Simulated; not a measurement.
For zinc-blende KCl (model structure), PBE-D3(BJ) (PAW) gives:

```
Property                                Result
------------------------------  --------------
equilibrium lattice constant a         6.965 Å
enthalpy of formation           -1.971 eV/atom
```

**Question.** What does HSE06 (PAW) give for the same quantities?

**Answer.** 
- lattice constant a: 7.043 Å (increases by 1.1 %)
- formation enthalpy: -1.986 eV/atom (moves by -0.015 eV/atom)

Changes are worked out from the printed values.

Unless a cell is named, each level is at its own relaxed cell (PBE-D3(BJ) 42.23, HSE06 43.67 Å³/atom).

Caveats: hybrids on metals are sensitive to the k mesh and can open a false gap (HSE06). The program's density-functional and Hartree–Fock values are scalar-relativistic unless marked +SOC, with PAW data made under PBE.

A model structure was made by putting elements into a prototype or built by hand; it is no filed structure, need not be a known phase, and can be a saddle point held by its symmetry.
